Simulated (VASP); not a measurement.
# KI: energy against strain

KI (rock salt, Fm-3m, 43.248 Å³/atom and stress up to 0.03 GPa in the relaxed cell, cube axes along x, y and z) under a strain ε along a cube axis (axis z), the other axes held. PBEsol in VASP (plane waves, PAW), 480 eV, 8×8×8 Γ-centred mesh, Gaussian smearing 0.05 eV; ions are relaxed, or left where forces stay under 0.02 eV/Å, within the symmetry of each cell.

Here s stands for strain and y for E less E0.

```csv
strain (%),E less E0 (meV/atom)
-3.00,?
-1.50,0.87
-1.00,0.36
-0.50,0.07
0.00,0.00
0.50,0.12
1.00,0.43
1.50,0.90
```

Fit y of the 7 rows that show it with a parabola. Least squares gives y = -0.001 + 0.0200·s + 0.3943·s². Residuals (row less fit): 0.014, -0.013, -0.018, 0.001, 0.012, 0.017, -0.016; standard error 0.019 (degrees of freedom: 4). Twice the quadratic coefficient over the volume, 2 × 0.3943 meV × 10⁴ × 0.1602 / 43.248 Å³, is the elastic constant C11 = 29.2 ± 0.6 GPa (± standard error of the fit, which holds the terms cut off).

Estimate the missing y (s = -3.00); what did the run itself give?

y = -0.001 + 0.0200 × (-3.0) + 0.3943 × (-3.0)² = 3.488 meV/atom. The calculation gives 3.95 meV/atom, 0.462 meV/atom above the prediction (11.7 % of the range of y in the table). The row lies outside the fitted rows, so this is an extrapolation. From the scatter of the fitted rows alone, a prediction at this place has a standard error of 0.071 meV/atom, so the miss is 6.5 times that.

A polynomial of degree 3 through the 12 other runs of the series gives 3.93 there, so most of the miss is curvature that the fit leaves out. Spin-orbit coupling is left out, which can shift these values for the heavy elements here. Rows are the converged runs of the series near zero and its far end, less any whose ions stayed unrelaxed beside relaxed ones; series whose fitted rows scatter by over a few per cent of the range, as at a crossing or softening among them, aren't shown in this form. Most that stay on the fit to the last digits aren't either.
